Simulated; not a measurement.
Starting structure for C on the 1x1 (111) surface of rock-salt TiN (cut with top plane Ti), one in a 2x1 cell, started at the site 'hollow Ti-Ti-Ti over Ti at depth 2.3 Å'.

Host crystal: rock-salt TiN, a metal or without a clear band gap (PBE).

```yaml
crystal:
  lattice:
    - [6.00603, 0.00000, 0.00000]
    - [-1.50151, 2.60069, 0.00000]
    - [0.00000, 0.00000, 26.50000]
  atoms:
    - { symbol: Ti, position: [0.16667, 0.66667, 0.36455] }
    - { symbol: Ti, position: [0.66667, 0.66667, 0.36455] }
    - { symbol: N, position: [0.00000, 0.00000, 0.40645] }
    - { symbol: N, position: [0.50000, 0.00000, 0.40645] }
    - { symbol: Ti, position: [0.33333, 0.33333, 0.45252] }
    - { symbol: Ti, position: [0.83333, 0.33333, 0.45252] }
    - { symbol: N, position: [0.16667, 0.66667, 0.50000] }
    - { symbol: N, position: [0.66667, 0.66667, 0.50000] }
    - { symbol: Ti, position: [0.00000, 0.00000, 0.54748] }
    - { symbol: Ti, position: [0.50000, 0.00000, 0.54748] }
    - { symbol: N, position: [0.33333, 0.33333, 0.59355] }
    - { symbol: N, position: [0.83333, 0.33333, 0.59355] }
    - { symbol: Ti, position: [0.16667, 0.66667, 0.63545] }
    - { symbol: Ti, position: [0.66667, 0.66667, 0.63545] }
    - { symbol: C, position: [0.00000, 0.00000, 0.69960] }
```

Computed with PBE (plane waves to 420 eV, PAW).

Model: 15-atom slab, 7.2 Å thick at the start under the adsorbate (thin: gaps and levels are the slab's own), 5x10x1 mesh, Fermi-Dirac 0.1 eV, dipole correction, 6 atoms held, the rest relaxed; start symmetry kept, larger cells not searched; no spin, no spin-orbit, no U, no dispersion correction. Held atoms (counted from 1): 1, 2, 3, 4, 5, 6.

**Question.** Which atoms move most when this structure relaxes, how far, and what energy is gained?

**Answer.** the energy falls by 1.90 eV. At the end it is bonded to 3 Ti. In PBE it is, or lies within 0.03 eV of, the lowest of the starts that converged. Moves over a fifth of the largest (Å, atoms counted from 1):

| atom | Δx | Δy | Δz |
|---|---|---|---|
| C15 | -0.09 | -0.05 | -0.54 |
| Ti13 | -0.11 | -0.07 | 0.17 |

Path of the relaxation:

```json
[
 {"step": "1", "E − E_final (eV)": "1.904", "largest force component (eV/Å)": "3.361"},
 {"step": "2", "E − E_final (eV)": "0.957", "largest force component (eV/Å)": "2.922"},
 {"step": "3", "E − E_final (eV)": "0.187", "largest force component (eV/Å)": "1.678"},
 {"step": "4", "E − E_final (eV)": "0.067", "largest force component (eV/Å)": "1.278"},
 {"step": "5", "E − E_final (eV)": "0.016", "largest force component (eV/Å)": "0.211"},
 {"step": "6", "E − E_final (eV)": "0.004", "largest force component (eV/Å)": "0.198"},
 {"step": "7", "E − E_final (eV)": "0.000", "largest force component (eV/Å)": "0.031"},
 {"step": "8", "E − E_final (eV)": "0.000", "largest force component (eV/Å)": "0.009"}
]
```
